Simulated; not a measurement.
# hcp Ti (1 0 0) on rutile TiO2 (1 0 0), half a monolayer of O at both interfaces (film strained to the substrate, faces as cut)

A periodic stack without vacuum, hcp Ti (1 0 0) on rutile TiO2 (1 0 0), half a monolayer of O at both interfaces (film strained to the substrate, faces as cut): substrate slab Ti12O24, film Ti16O2, surface cells [[-1, 1], [-1, -1]] and [[1, 1], [-1, 1]], film strained by -0.2 and +0.9 %, faces O/O and Ti/Ti as cut (like faces can put a slab off its formula).

The start was prepared with a machine-learned potential, and the result is one local minimum, with the in-plane cell held and forces under 0.04 eV/Å; the film can end far from its bulk form.

Computed with PBE (plane waves to 420 eV, PAW). No spin–orbit coupling; the runs are not spin-polarised; PBE gaps are too small against experiment. Its k-point mesh 5×5×1, Fermi–Dirac width 0.05 eV.

- interface area = 27.5 Å²
- period = 26.01 Å
- gaps between the outermost planes at the two interfaces = 1.32 and 1.30 Å
- O–Ti contacts across the interfaces within 1.22 times the sum of covalent radii = 8, mean 2.05 Å
- Ti–Ti contacts across the interfaces within 1.22 times the sum of covalent radii = 4, mean 2.83 Å

```yaml
crystal:
  lattice:
    - [5.50874, 0.00000, -0.00982]
    - [2.31966, 4.99592, 0.08212]
    - [-0.31141, -0.55956, 26.00881]
  atoms:
    - { symbol: Ti, position: [0.47979, 0.54991, 0.12868] }
    - { symbol: Ti, position: [0.97880, 0.04992, 0.12790] }
    - { symbol: Ti, position: [0.47503, 0.04786, 0.04230] }
    - { symbol: Ti, position: [0.97652, 0.55094, 0.04184] }
    - { symbol: O, position: [0.29359, 0.37453, 0.99178] }
    - { symbol: O, position: [0.79842, 0.87188, 0.99456] }
    - { symbol: O, position: [0.32982, 0.90214, 0.15882] }
    - { symbol: O, position: [0.83267, 0.39928, 0.15884] }
    - { symbol: O, position: [0.61851, 0.19506, 0.08967] }
    - { symbol: O, position: [0.12315, 0.69019, 0.08982] }
    - { symbol: O, position: [0.10676, 0.18026, 0.06594] }
    - { symbol: O, position: [0.60975, 0.68187, 0.06688] }
    - { symbol: Ti, position: [0.49058, 0.55492, 0.30434] }
    - { symbol: Ti, position: [0.99175, 0.05592, 0.30437] }
    - { symbol: Ti, position: [0.48670, 0.05349, 0.21673] }
    - { symbol: Ti, position: [0.98582, 0.55380, 0.21688] }
    - { symbol: O, position: [0.33247, 0.40134, 0.18090] }
    - { symbol: O, position: [0.83148, 0.89981, 0.18041] }
    - { symbol: O, position: [0.33989, 0.90210, 0.34117] }
    - { symbol: O, position: [0.84036, 0.40391, 0.34063] }
    - { symbol: O, position: [0.63687, 0.20124, 0.27126] }
    - { symbol: O, position: [0.13557, 0.70191, 0.27138] }
    - { symbol: O, position: [0.13551, 0.20102, 0.25005] }
    - { symbol: O, position: [0.63442, 0.70135, 0.24991] }
    - { symbol: Ti, position: [0.49844, 0.55585, 0.47836] }
    - { symbol: Ti, position: [0.00242, 0.06141, 0.47984] }
    - { symbol: Ti, position: [0.49459, 0.05470, 0.39317] }
    - { symbol: Ti, position: [0.99416, 0.55634, 0.39258] }
    - { symbol: O, position: [0.34303, 0.40210, 0.36211] }
    - { symbol: O, position: [0.84042, 0.90533, 0.36219] }
    - { symbol: O, position: [0.32102, 0.87207, 0.52823] }
    - { symbol: O, position: [0.81501, 0.37083, 0.53212] }
    - { symbol: O, position: [0.63106, 0.18919, 0.45455] }
    - { symbol: O, position: [0.13385, 0.69261, 0.45296] }
    - { symbol: O, position: [0.14054, 0.20411, 0.43247] }
    - { symbol: O, position: [0.64440, 0.69941, 0.43230] }
    - { symbol: Ti, position: [0.28781, 0.42836, 0.65052] }
    - { symbol: Ti, position: [0.79317, 0.92691, 0.64376] }
    - { symbol: Ti, position: [0.56195, 0.62527, 0.58511] }
    - { symbol: Ti, position: [0.10834, 0.15264, 0.58292] }
    - { symbol: Ti, position: [0.05004, 0.68168, 0.74659] }
    - { symbol: Ti, position: [0.56670, 0.16908, 0.74648] }
    - { symbol: Ti, position: [0.32116, 0.92473, 0.68249] }
    - { symbol: Ti, position: [0.81128, 0.42977, 0.68170] }
    - { symbol: Ti, position: [0.81680, 0.92591, 0.84361] }
    - { symbol: Ti, position: [0.31421, 0.42909, 0.84522] }
    - { symbol: Ti, position: [0.06992, 0.18242, 0.77953] }
    - { symbol: Ti, position: [0.56417, 0.67632, 0.78076] }
    - { symbol: Ti, position: [0.58256, 0.15680, 0.94165] }
    - { symbol: Ti, position: [0.09278, 0.67837, 0.94185] }
    - { symbol: Ti, position: [0.82333, 0.43896, 0.88011] }
    - { symbol: Ti, position: [0.31699, 0.94500, 0.87699] }
    - { symbol: O, position: [0.18065, 0.79812, 0.61864] }
    - { symbol: O, position: [0.95145, 0.05962, 0.91066] }
```
